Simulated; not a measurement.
Where the default PAW files enter, the runs use the earlier of the program's two default sets.

Crystal: Li2S (Fm-3m, anti-fluorite, the ambient phase, 3 atoms a cell, 15.2 Å³ an atom); both levels run on this one cell.

Complex bands along the normal of (111) by the program (plane waves, PAW, no spin-orbit coupling). r2SCAN gives a gap of 3.87 eV and a slowest mid-gap decay of 0.303 1/Å.

What does PBE give on the same cell, and what does that do to the current through 2 nm?

Gap 3.38 eV, κ = 0.281 1/Å. The mid-gap transmission through 2 nm changes by exp(2 × 20 × (0.303 − 0.281)) = a factor of 2.4 against r2SCAN.

The program is a code for electronic structure.
